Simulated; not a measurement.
Consider CaO in the rock salt structure (space group Fm-3m, No. 225; a = 4.7671 Å). Axes: x, y, z lie along the cube axes.

Calculations: unnamed code, PBEsol, PAW, cutoff 420 eV, no spin-orbit coupling.

Perturbation: tensor shear ε_xy = +1.43 % (engineering shear γ = 0.0286), atoms relaxed at fixed cell.

### Question
How does this affect the stress?

### Answer
The stress (xx, yy, zz, yz, xz, xy; compression positive) comes out as (0.02, 0.02, -0.06, 0.00, 0.00, -2.22) GPa.

### Question
Predict the new energy relative to the base.

### Answer
The energy goes up by 2.7 meV/atom.

The cells carry an imposed strain or load. No phonon test of stability was made.
